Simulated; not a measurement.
# Response to strain in TaN

The parent structure is TaN in the rock salt structure (space group Fm-3m, No. 225; a = 4.417 Å). Axes: x, y, z lie along the cube axes.

Strains are applied to the cell and any free atomic positions relax; under biaxial strain the out-of-plane vector relaxes too.

Method: PBE (plane waves to 420 eV, PAW, no SOC).

Notes on the quantities. pressure: mean of the normal stresses, compression positive.

| change | pressure | volume per atom | space group |
|---|---|---|---|
| base | 0.0 GPa | 10.77 Å³ | Fm-3m (No. 225) |
| biaxial strain −0.76 %, plane normal [001], relaxed out of plane | 4.2 GPa | 10.64 Å³ | I4/mmm (No. 139) |
| biaxial strain +1.49 %, plane normal [001], relaxed out of plane | -7.1 GPa | … | I4/mmm (No. 139) |
| isotropic strain −0.56 % | 5.8 GPa | 10.59 Å³ | Fm-3m (No. 225) |
| isotropic strain +0.31 % | … | 10.87 Å³ | Fm-3m (No. 225) |
| uniaxial strain ε_yy = −1.83 % | 6.6 GPa | 10.58 Å³ | I4/mmm (No. 139) |

Complete the table.


- biaxial strain +1.49 %, plane normal [001], relaxed out of plane, volume per atom: 11.03 Å³
- isotropic strain +0.31 %, pressure: -3.0 GPa

Without a gap, meshes like the base's 18×18×18 leave anisotropic stresses uncertain by several tenths of a GPa, and small strain energies with them. Stability against distortions was not tested. All final runs are without spin polarisation. This is not the structure that TaN has at room temperature and ambient pressure.

The program is a first-principles code.
